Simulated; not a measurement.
# A self-consistent single point of PdPt3 (I4mm, 4 atoms in the cell) with the unnamed code

Level of theory: PBEsol, default PAW files made with PBE (plane waves; the unnamed code).

The input file:

Unnamed-code input:
```yaml
crystal:
  lattice:
    - [-1.977851, 1.977851, 3.927482]
    - [1.977851, -1.977851, 3.927482]
    - [1.977851, 1.977851, -3.927482]
  atoms:
    - { symbol: Pd, position: [0.006365, 0.006365, 0.000000] }
    - { symbol: Pt, position: [0.750000, 0.250000, 0.500000], spin: 1.0 }
    - { symbol: Pt, position: [0.250000, 0.750000, 0.500000], spin: 1.0 }
    - { symbol: Pt, position: [0.500000, 0.500000, 0.000000], spin: 1.0 }
basis:
  ecutwfc: 420.0 eV
kpoints:
  mp_grid:
    grid: [8, 8, 8]
hamiltonian:
  xc: pbesol
  pseudopotentials:
    kind: paw
magnetization:
  spin_polarized: true
scf:
  occupations:
    method: fermi_dirac
    width: 0.1 eV
output:
  forces: true
  eigenvalues: true
  stress: true
```

Output, abridged:

```
WARN dft: RAYON_NUM_THREADS=1 ignored (pool sized by the plan → 1); use --threads N
Pseudopotentials: kind: paw
Pseudopotential: Pd, paw, valence charge 18
Pseudopotential: Pt, paw, valence charge 18
Crystal: 4 atoms, lattice volume = 61.456 Å³
Basis set: ecut = 420 eV, 1217 PW (Γ), exchange–correlation on 72×72×72 points (8 copies of the dense FFT grid, shifted against one another)
Bands: 45, of which v1, the nominal top of the filled ones, is band 36 counted from 1 (35 counted from 0)
Symmetry: 8 space group operations
Space group: I4mm (ITA 107), of the structure as read, at distance tolerance 3.9e-5 Å
Magnetic group: BNS 107.227 (UNI 887), of the structure as read, at distance tolerance 3.9e-5 Å
k-points: 59 of 512 (time reversal used)
PAW frozen core: Pd, regenerated for the run's functional, and the local potential with it
PAW frozen core: Pt, regenerated for the run's functional, and the local potential with it
Initial density: superposition of atomic densities (chi_scale 0.1, normalization cell)
Starting moments: Σ|m| = 3 μB on 3 of 4 sites
Initial wavefunctions: pseudopotential atomic-orbital guess
Eigensolver: davidson
Functional: x = pbesol(κ = 0.804, μ = 0.12345679012345678), c = pbesol(β = 0.046)
SCF iter   1: F=—  HF=-44062.981451 eV  |F-HF|=—  |Δ(HF+E_count)|=         —  Δρ=1.02e-1 (↑1.02e-1 ↓1.02e-1)  dr2=3.34e1  dr2_m=8.67e-1  M=0.251 μB ∫|m|=0.251 μB  β_m=0.30  ethr=3.10e-3  ⟨swp⟩=5.7  Hψ=17752  notcnv=0  defer=29
Mixer restart at iter 1: flushing history
all-band conjugate gradients solve this SCF's bands
preconditioner: auto → Kerker (q_TF=auto, 2.801 Å⁻¹)
spin=Collinear: Kerker preconditioning applied to the charge; magnetization (m = ρ↑ − ρ↓) channel mixes plain (no charge-response kernel on spin).
SCF iter   2: F=—  HF=-44058.554565 eV  |F-HF|=—  |Δ(HF+E_count)|=    4.43e0  Δρ=4.85e-2 (↑4.85e-2 ↓2.87e-2)  dr2=2.31e0  dr2_m=3.34e-1  M=0.421 μB ∫|m|=0.421 μB  β_m=0.34  ethr=3.10e-3  ⟨swp⟩=2.9  Hψ=10150  notcnv=0  defer=192
SCF iter   3: F=—  HF=-44058.309554 eV  |F-HF|=—  |Δ(HF+E_count)|=   2.45e-1  Δρ=3.27e-2 (↑3.27e-2 ↓1.74e-2)  dr2=8.77e-1  dr2_m=1.39e-1  M=0.340 μB ∫|m|=0.341 μB  β_m=0.66  ethr=3.10e-3  ⟨swp⟩=2.0  Hψ=6689  notcnv=0  defer=197
SCF iter   4: F=—  HF=-44058.269967 eV  |F-HF|=—  |Δ(HF+E_count)|=   3.96e-2  Δρ=4.12e-3 (↑4.12e-3 ↓4.02e-3)  dr2=1.93e-2  dr2_m=2.03e-3  M=0.088 μB ∫|m|=0.096 μB  β_m=0.83  ethr=1.22e-3  ⟨swp⟩=2.1  Hψ=8657  notcnv=0  defer=207
SCF iter   5: F=—  HF=-44058.264898 eV  |F-HF|=—  |Δ(HF+E_count)|=   5.07e-3  Δρ=1.15e-3 (↑9.13e-4 ↓1.15e-3)  dr2=1.02e-3  dr2_m=1.97e-4  M=0.037 μB ∫|m|=0.041 μB  β_m=0.83  ethr=2.68e-5  ⟨swp⟩=2.3  Hψ=9809  notcnv=0  defer=206
SCF iter   6: F=—  HF=-44058.264974 eV  |F-HF|=—  |Δ(HF+E_count)|=   7.53e-5  Δρ=4.98e-4 (↑4.98e-4 ↓4.07e-4)  dr2=4.39e-4  dr2_m=5.13e-5  M=0.019 μB ∫|m|=0.022 μB  β_m=0.92  ethr=1.42e-6  ⟨swp⟩=2.0  Hψ=8013  notcnv=0  defer=206
SCF iter   7: F=—  HF=-44058.265010 eV  |F-HF|=—  |Δ(HF+E_count)|=   3.68e-5  Δρ=1.98e-4 (↑1.90e-4 ↓1.98e-4)  dr2=2.95e-5  dr2_m=1.48e-5  M=0.010 μB ∫|m|=0.011 μB  β_m=0.96  ethr=6.09e-7  ⟨swp⟩=1.1  Hψ=5325  notcnv=0  defer=206
SCF iter   8: F=—  HF=-44058.265016 eV  |F-HF|=—  |Δ(HF+E_count)|=   5.29e-6  Δρ=5.01e-5 (↑5.01e-5 ↓4.46e-5)  dr2=7.63e-7  dr2_m=1.01e-6  M=0.003 μB ∫|m|=0.003 μB  β_m=0.98  ethr=4.10e-8  ⟨swp⟩=2.0  Hψ=6967  notcnv=0  defer=206
SCF iter   9: F=—  HF=-44058.265016 eV  |F-HF|=—  |Δ(HF+E_count)|=   1.21e-7  Δρ=1.20e-5 (↑9.15e-6 ↓1.20e-5)  dr2=7.22e-8  dr2_m=4.97e-8  M=0.001 μB ∫|m|=0.001 μB  β_m=0.99  ethr=1.06e-9  ⟨swp⟩=2.0  Hψ=7567  notcnv=0  defer=206
SCF iter  10: F=—  HF=-44058.265016 eV  |F-HF|=—  |Δ(HF+E_count)|=   1.52e-8  Δρ=2.21e-6 (↑2.21e-6 ↓2.13e-6)  dr2=5.18e-9  dr2_m=1.15e-9  M=0.000 μB ∫|m|=0.000 μB  β_m=0.99  ethr=1.00e-10  ⟨swp⟩=2.1  Hψ=7896  notcnv=0  defer=206
SCF iter  11: F=—  HF=-44058.265016 eV  |F-HF|=—  |Δ(HF+E_count)|=  5.09e-10  Δρ=8.34e-7 (↑7.32e-7 ↓8.34e-7)  dr2=3.59e-10  dr2_m=2.46e-10  M=0.000 μB ∫|m|=0.000 μB  β_m=1.00  ethr=7.19e-12  ⟨swp⟩=2.4  Hψ=9344  notcnv=0  defer=206
SCF iter  12: F=-44058.265016 eV  HF=-44058.265016 eV  |F-HF|=3.20e-10  |Δ(HF+E_count)|=  1.96e-10  Δρ=3.39e-7 (↑3.39e-7 ↓2.96e-7)  dr2=3.76e-10  dr2_m=2.48e-12  M=0.000 μB ∫|m|=0.000 μB  ethr=1.00e-12  ⟨swp⟩=6.7  Hψ=17702  notcnv=0
SCF 1 converged in 12 iterations: F = -44058.265016 eV  dr2 = 3.76e-10
WARN: the starting moments were not kept: the SCF closed with an absolute magnetisation of 8.2e-6 μB, where they sum to 3 μB in size (3 sites) …
SCF converged after 12 iterations
Magnetization: 0.0000 μB (36.0000 up, 36.0000 down)
Absolute magnetization: 0.0000 μB (∫|ρ↑−ρ↓|, with the PAW one-centre terms)
Spin contamination: 0.0000 ħ² per cell (⟨S²⟩ above its minimum at these occupations)
Per-site moments (μB) at R_I (Å): [(2.097409651691239e-6, 1.135260499315153), (1.7744396075879577e-6, 1.135260499315153), (1.7744396078951532e-6, 1.135260499315153), (2.1625931699979958e-6, 1.1496970196251772)]
Free energy (F): -44058.265016 eV
Harris-Foulkes:  -44058.265016 eV  (|F-HF|=3.20e-10)
Internal energy: -44058.034925 eV  (E = F + TS)
E sigma→0 (E₀):  -44058.149970 eV
Entropy (-TS):   -0.230091 eV (-57.523 meV/atom)
Fermi energy:    21.627995 eV
--- Per-component energies (eV) ---
  E_band       = -578.461022
  E_kinetic    = 2422.904143
  E_local      = -6268.808640  (includes V_loc(G=0)·N_el)
  E_nonlocal   = 828.083161
  E_hartree    = 2378.921414
  E_xc         = -947.381439
  E_vxc        = -1116.658884  (∫ρ·V_xc dr)
  E_paw        = -31633.312196  (= ΣΔE_a)
  E_vpaw       = -1201.824390  (= ΣTr[D̂ρ^β])
  E_aug_tail   = 0.000794  (compensation charges beyond the density's cutoff)
  E_ewald      = -10839.605628
  E_core_change = 1.163468  (= ΣΔE_core)
  E_smearing   = -0.230091  (= −TS)
  E_closure    = 0.000000  (closes the sum)
  Σ components = -44058.265016   (vs F -44058.265016, Δ=0.00e0)
--- Forces (eV/Å), atoms counted from 1 ---
  atom   1  Pd    -0.00000000     0.00000000    -0.44441627
  atom   2  Pt     0.00000000     0.00000000     0.25870818
  atom   3  Pt     0.00000000    -0.00000000     0.25870818
  atom   4  Pt    -0.00000000     0.00000000    -0.07299928
  max |Σ_I F_I| component: 8.12e-7 eV/Å
--- Stress (GPa, compression-positive) ---
       -7.537949       0.000000      -0.000000
        0.000000      -7.537949       0.000000
       -0.000000       0.000000      -7.208422
  P = ⅓ Tr σ = -7.4281 GPa (-74.281 kbar)
  The stress holds the Pulay correction. Without it, at fixed plane waves, as pw.x and ABINIT print it: P = -7.4847 GPa
--- Band table (eV; the first three rows and the last of 118) ---
  k-point 0 ↑: bands = ["-76.7409", "-76.7128", "-76.7079", "-62.6780", "-31.0701", "-31.0037", "-31.0037", "-30.9019", "-30.9019", "-30.8630", "-30.7708", "-30.7657", "-30.7657", "-28.4253", "-28.4202", "-28.4202", "12.2487", "15.1878", "15.5662", [...]
  k-point 1 ↑: bands = ["-76.7389", "-76.7142", "-76.7085", "-62.6780", "-31.0756", "-30.9943", "-30.9716", "-30.9302", "-30.9070", "-30.8406", "-30.7928", "-30.7747", "-30.7609", "-28.4256", "-28.4230", "-28.4197", "12.6417", "15.4344", "15.8289", [...]
  k-point 2 ↑: bands = ["-76.7335", "-76.7176", "-76.7103", "-62.6780", "-31.0923", "-30.9706", "-30.9647", "-30.9363", "-30.8936", "-30.8419", "-30.8116", "-30.7893", "-30.7518", "-28.4264", "-28.4262", "-28.4185", "13.7075", "15.9384", "16.1331", [...]
  k-point 58 ↓: bands = ["-76.7322", "-76.7165", "-76.7128", "-62.6781", "-31.0528", "-31.0528", "-30.9339", "-30.9057", "-30.8599", "-30.8223", "-30.8223", "-30.7965", "-30.7965", "-28.4334", "-28.4189", "-28.4189", "14.5258", "14.9754", "15.2454", [...]
```

The run converged in 12 iterations.

The starting cell comes from a database of computed structures (which also holds hypothetical and non-ambient phases and stackings), without a prior relaxation at this level. Its lattice was rescaled by up to half a per cent. One atom was moved a little off its site on purpose. Spin-orbit coupling is off. The starting moments vanished: the run ended non-magnetic. The program warned that a starting moment was not kept. With a pressure of about -7 GPa the cell is away from its equilibrium volume at this level. The unnamed code's pressure includes its estimate of the finite-basis (Pulay) stress.

Cost on one core of a shared machine: roughly 50 s.
